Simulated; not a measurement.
For TeO2 (Pbca, No. 61), PBEsol (plane waves, PAW) gives:

* **cohesive energy**: 4.26 eV/atom
* **band gap**: 2.07 eV

What does PBE0 (plane waves, PAW) give for the same quantities?


- cohesive energy: 3.48 eV/atom (falls by 0.78 eV/atom)
- band gap: 4.31 eV (rises by 2.24 eV)

Changes are worked out from the printed values.

Unless a cell is named, each level is at its own relaxed cell (PBEsol 15.17, PBE0 16.53 Å³/atom).

Levels without +SOC leave out spin–orbit coupling, which shifts energies and cells of such heavy elements.

Levels without +SOC have no spin–orbit coupling; where heavier elements are present it shifts gaps, mostly down, and can invert bands. Density-functional gaps are differences of (generalised) Kohn–Sham levels.

The program's density-functional and Hartree–Fock values are scalar-relativistic unless marked +SOC, with PAW data made under PBE.
